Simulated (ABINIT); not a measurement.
## Convergence study of the SCF threshold for GaAs (R3m, 2 atoms in the cell)

```yaml
crystal:
  lattice:
    - [0.00000, 2.83913, 2.83913]
    - [2.83913, 0.00000, 2.83913]
    - [2.83913, 2.83913, 0.00000]
  atoms:
    - { symbol: Ga, position: [0.00508, 0.00508, 0.00508] }
    - { symbol: As, position: [0.25000, 0.25000, 0.25000] }
```

Level of theory: PBEsol, norm-conserving pseudopotentials (PseudoDojo nc-sr-04 PBEsol standard) (plane waves; ABINIT 10.0.3).

Base settings: pseudos = [Ga.upf, As.upf]; ecut = 42 Ha; ixc = -116133; occopt = 3; tsmear = 0.02 eV; ngkpt = 3 3 3; nshiftk = 1; shiftk = 0 0 0; potentials = PseudoDojo nc-sr-04 PBEsol standard; nband = 19.

In this ladder: tolvrs = default.

The mesh stays at the base's, so the ladder's end is converged at best in this setting alone.

Only quantities that move along the ladder and can be compared are tabulated; the gap is left out on so coarse a mesh.

The count of work is k-points × plane waves × bands × iterations; it is no time. 

The starting cell has typed, rounded lattice constants, without a prior relaxation at this level. Its lattice was rescaled by up to half a per cent. One atom was moved a little off its site on purpose.

Steps (toldfe): 0.0037 Ha; 0.00037 Ha; 3.7e-05 Ha; 3.7e-06 Ha; 3.7e-07 Ha; 3.7e-08 Ha; 3.7e-09 Ha; 3.7e-10 Ha; 3.7e-12 Ha; 3.7e-14 Ha.

Problem. What is the coarsest toldfe that holds the forces within 0.01 eV/Å of the last step, with all finer ones?

Solution. 0.00037 Ha, at 0.19 of the last step's count of work; the step before is off by 0.032 eV/Å.

Problem. What is the coarsest toldfe that holds the pressure within 0.1 GPa of the last step, with all finer ones?

Solution. 3.7e-06 Ha, at 0.23 of the last step's count of work; the step before is off by 0.37 GPa.

| toldfe | pressure (GPa) | largest difference of a force vector from the last step's (eV/Å) | count of work / last |
|---|---|---|---|
| 0.0037 Ha | 2.37 | 0.032 | 0.16 |
| 0.00037 Ha | 0.98 | 0.001 | 0.19 |
| 3.7e-05 Ha | 0.98 | 0.001 | 0.19 |
| 3.7e-06 Ha | 0.61 | 0.001 | 0.23 |
| 3.7e-07 Ha | 0.61 | 0.000 | 0.26 |
| 3.7e-08 Ha | 0.61 | 0.000 | 0.26 |
| 3.7e-09 Ha | 0.61 | 0.000 | 0.28 |
| 3.7e-10 Ha | 0.61 | 0.000 | 0.28 |
| 3.7e-12 Ha | 0.61 | 0.000 | 0.37 |
| 3.7e-14 Ha | 0.61 | 0.000 | 1.0 |

Two neighbours can agree and both be off: 0.00037 Ha and 3.7e-05 Ha differ by 0.00 GPa in the pressure, yet lie about 0.37 GPa from the last step.
